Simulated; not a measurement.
zinc blende BeS, (110) cell, strained to BP (held in plane at the lattice of BP): strain -6.72 and -6.72 % in plane, +4.16 % along the normal after relaxing.

```yaml
crystal:
  lattice:
    - [3.21619, 0.00000, 0.00000]
    - [0.00000, 4.54849, 0.00000]
    - [0.00000, 0.00000, 3.59118]
  atoms:
    - { symbol: Be, position: [0.00000, 0.99152, 0.00000] }
    - { symbol: S, position: [0.50000, 0.25848, 0.00000] }
    - { symbol: Be, position: [0.50000, 0.49152, 0.50000] }
    - { symbol: S, position: [0.00000, 0.75848, 0.50000] }
```

Values marked by level come from PBE (plane waves to 420 eV, PAW); r2SCAN (plane waves to 500 eV, PAW); HSE06 (plane waves to 420 eV, PAW). Geometries and values that name no level are of the first. Scalar-relativistic, without spin–orbit coupling; PBE gaps are too small against experiment. Its k-point mesh 10×7×9, Fermi–Dirac width 0.01 eV. HSE06 ran on meshes of its own (6×5×6); its edges and gaps are taken over the mesh and over extra points off it, mostly where PBE has its edges.

All levels ran on one geometry.

| level | mesh | gap (eV) | valence edge over the mean potential (eV) | conduction edge (eV) |
|---|---|---|---|---|
| PBE | 10×7×9 | 1.84 | 4.07 | 5.92 |
| r2SCAN | 10×7×9 | 2.24 | 3.90 | 6.14 |
| HSE06 | 6×5×6 | ? | ? | ? |

### Question
Complete the blanks.

### Answer

- HSE06, gap (eV): 2.75
- HSE06, valence edge over the mean potential (eV): 3.44
- HSE06, conduction edge (eV): 6.19
